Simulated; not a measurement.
The program is run on MnS (Fm-3m, 2 atoms in the cell), and the run fails. The aim is a self-consistent single point with DFT, PBE, plane waves, default PAW files.

Cell that was meant: a = 3.5909 Å, b = 3.5909 Å, c = 3.5909 Å, α = 60.00°, β = 60.00°, γ = 60.00°.

Part of the input:

```yaml
  occupations:
    method: fermi_dirac
    width: 0.0073 Ry
  max_iter: 4
output:
  forces: true
  eigenvalues: true
```

Output, abridged:

```
SCF iter   1: F=—  HF=-4801.575523 eV  |F-HF|=—  |Δ(HF+E_count)|=         —  Δρ=7.87e-2 (↑7.87e-2 ↓1.37e-2)  dr2=1.91e0  dr2_m=4.52e-1  M=4.439 μB ∫|m|=4.439 μB  β_m=0.30  ethr=3.10e-3  ⟨swp⟩=4.3  Hψ=2500  notcnv=0
Mixer restart at iter 1: flushing history
all-band conjugate gradients solve this SCF's bands
preconditioner: auto → Kerker (q_TF=auto, 2.534 Å⁻¹)
   [... lines left out ...]
SCF iter   3: F=—  HF=-4801.867561 eV  |F-HF|=—  |Δ(HF+E_count)|=   1.58e-1  Δρ=9.58e-3 (↑9.58e-3 ↓5.71e-3)  dr2=6.34e-2  dr2_m=6.84e-3  M=4.458 μB ∫|m|=4.458 μB  β_m=0.60  ethr=2.54e-3  ⟨swp⟩=4.2  Hψ=3936  notcnv=0
SCF iter   4: F=—  HF=-4801.869683 eV  |F-HF|=—  |Δ(HF+E_count)|=   2.12e-3  Δρ=3.75e-3 (↑3.75e-3 ↓2.13e-3)  dr2=5.98e-3  dr2_m=5.11e-4  M=4.473 μB ∫|m|=4.473 μB  β_m=0.80  ethr=3.02e-4  ⟨swp⟩=3.3  Hψ=3734  notcnv=0
Error: did not converge after 4 iterations: dr2 = 5.98e-3 (threshold 1.00e-7), under the density mixer `msr1`, which `scf.mixing.algorithm: auto` chose by the deck's other keys (type `scf.mixing.algorithm: msr1` to keep it); raise `scf.max_iter`, which need not help a stalled SCF, or adjust the mixing (`scf.mixing`) or, under a smearing, its width (`scf.occupations.width`, in either direction: another width is another result); this SCF holds its density and magnetisation to the symmetry operations that it keeps, and cannot end on a state that breaks one of them: if the state sought breaks one, re-run with `crystal.symmetry.detect: false`, without `crystal.symmetry.time_reversal: [...]
```

Task: What caused this, and what should be changed?

Result: The fault is an iteration limit that is too low. The loop is cut before its threshold is met, so whatever is printed at the end is not self-consistent. To fix it, raise the limit, or leave it to the default. The run ended unconverged after 4 iterations.

The sound input it was made from differs as follows (other fixes are possible):
```diff
-  max_iter: 4
```

With that input, the run converged in 9 iterations: free energy E − TS (on the zero of these files) -4801.8725 eV; Fermi level (on the code's own zero) 11.50 eV; pressure 0.92 GPa; size of the cell's spin moment 4.48 μB (DFT, PBE, plane waves, default PAW files).

On the sound input: the starting cell was generated: these elements placed on a structure prototype, without a prior relaxation; it need not be a known phase or ordering of this composition. With one magnetic atom in the cell only a parallel order is possible. The program's pressure includes its estimate of the finite-basis (Pulay) stress.

Keys are those of the program.
